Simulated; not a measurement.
WTe2 (P6₃/mmc, No. 194, 6 atoms in the cell; start mp-1019322; a measured phase of this formula has another space group) was calculated with r²SCAN0 (PAW).

Settings: plane-wave cutoff 520 eV, 9×9×2 k mesh (along the axes of the cell as run), Fermi–Dirac smearing 0.01 eV, no spin polarisation, scalar-relativistic PAW data made under PBE.

Cell (relaxed with PBEsol):

```cif
data_Te4W2
_chemical_formula_sum 'Te4 W2'
_space_group_name_H-M_alt 'P63/mmc'
_space_group_IT_number 194
_space_group_name_Hall '-P 6c 2c'
_cell_length_a 3.49676
_cell_length_b 3.49676
_cell_length_c 14.06184
_cell_angle_alpha 90.000
_cell_angle_beta 90.000
_cell_angle_gamma 120.000
loop_
_atom_site_label
_atom_site_type_symbol
_atom_site_symmetry_multiplicity
_atom_site_Wyckoff_symbol
_atom_site_fract_x
_atom_site_fract_y
_atom_site_fract_z
_atom_site_occupancy
Te1 Te 4 f 0.66667 0.33333 0.12105 1
W1 W 2 c 0.33333 0.66667 0.25000 1
```

Task: What does this level give for the band gap, smallest direct gap on the k points sampled and direct gap at Γ?

Result: 
* **band gap**: 1.82 eV
* **smallest direct gap on the k points sampled**: 2.17 eV
* **direct gap at Γ**: 4.47 eV

Note: cell and atoms aren't relaxed at this level (largest force component 0.42 eV/Å); the cell has widely spaced layers and the level no dispersion term, so their spacing and the moduli can rest on weak binding.

Spin–orbit coupling is not included; with these elements it can move the gap by several tenths of an eV or more.

Computed values are for the static lattice.

A start named mp-… is a Materials Project structure, which need not be a measured phase.

The program is an electronic-structure code.
